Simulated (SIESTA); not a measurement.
# Sensitivity of a calculation on TiSe₂ (P-3m1, 3 atoms in the cell) to its settings

```
TiSe2
1.0
    3.55657     0.00000     0.00000
   -1.77828     3.08008     0.00000
    0.00000     0.00000     6.34763
Ti Se
1 2
Cartesian
  0.00000   0.00000   0.00000
  0.00000   2.05339   1.52299
  1.77829   1.02669   4.82464
```

Base run A: LDA PW92, numerical atomic orbitals TZP, PseudoDojo LDA standard norm-conserving potentials (rewritten from UPF to PSML) (SIESTA), self-consistent single point.

Its settings: XC.functional = LDA; XC.authors = PW92; potentials = PseudoDojo LDA standard; PAO.BasisSize = TZP; PAO.EnergyShift = 0.01 Ry; MeshCutoff = 350 Ry; kgrid.MonkhorstPack = 9 9 4 shifted by 0.5 0.5 0.5; OccupationFunction = MP; OccupationMPOrder = 0; ElectronicTemperature = 272 meV; MaxSCFIterations = 150; SCF.Mixer.Method = Pulay; SCF.Mixer.Weight = 0.1; SCF.Mixer.History = 6; SCF.DM.Tolerance = 1.0E-04.

The starting cell comes from a database of computed structures (which also holds hypothetical and non-ambient phases and stackings), without a prior relaxation at this level. Spin polarisation is off in all runs but B, so only B could reach a magnetic state, if there is one. Values carry the incompleteness of an atom-centred basis. In the base run, with a pressure of about -5 GPa the cell is away from its equilibrium volume at this level.

ΔF is the free energy per atom less that of run A. A dash stands where there is no value to compare (another basis set, another energy zero or no entropy term, no result, no spin, no clean gap, or a mesh too coarse for one). Absolute energies have different zeros for different potentials, functionals, Hubbard and dispersion terms and are not compared across them.

Run A gave: pressure (GPa) -4.88; largest force (eV/Å) 0.058; k-points 162; basis size 69.

Runs:
- B: parallel starting moments (0.25 0 0 μB); Spin: default → polarized; DM.InitSpin: default → [1 +0.25, 2 +0.00, 3 +0.00]
- C: kgrid.MonkhorstPack: 9 9 4 shifted by 0.5 0.5 0.5 → 5 5 3 shifted by 0.5 0.5 0.5
- D: SCF.DM.Tolerance: 1.0E-04 → default; SCF.DM.Converge: default → false; SCF.H.Converge: default → false; SCF.FreeE.Converge: default → true; SCF.FreeE.Tolerance: default → 1.0E-04 eV
- E: MeshCutoff: 350 Ry → 315 Ry (both round up to the same real-space grid in this cell, so this is no test of convergence)
- F: ElectronicTemperature: 272 meV → 100 meV
- G: PAO.BasisSize: TZP → DZP
- H: MeshCutoff: 350 Ry → 100 Ry
- I: XC.functional: LDA → GGA; XC.authors: PW92 → WC; pseudopotentials: PseudoDojo LDA standard → PseudoDojo PBE standard [GGA WC]
- J: MaxSCFIterations: 150 → 300; SCF.Mixer.Weight: 0.1 → 0.01

Problem. What does run H change against A?

Solution. The free energy rises by 4.0 meV/atom, the pressure hardly changes (-4.88 to -4.98 GPa) and the largest force goes from 0.058 to 0.143 eV/Å.

Problem. What does run G change against A?

Solution. The pressure goes from -4.88 to -4.40 GPa and the largest force goes from 0.058 to 0.091 eV/Å.

| run | ΔF (meV/atom) | pressure (GPa) | largest force (eV/Å) | k-points | basis size |
|---|---|---|---|---|---|
| A | 0.00 | -4.88 | 0.058 | 162 | 69 |
| B | 0.00 | -4.88 | 0.059 | 162 | 69 |
| C | -3.7 | -4.91 | 0.059 | 45 | 69 |
| D | 0.04 | -4.88 | 0.065 | 162 | 69 |
| E | 0.00 | -4.88 | 0.058 | 162 | 69 |
| F | 4.3 | -4.87 | 0.041 | 162 | 69 |
| G | – | -4.40 | 0.091 | 162 | 55 |
| H | 4.0 | -4.98 | 0.143 | 162 | 69 |
| I | – | -2.48 | 0.251 | 162 | 69 |
| J | 0.00 | -4.88 | 0.059 | 162 | 69 |
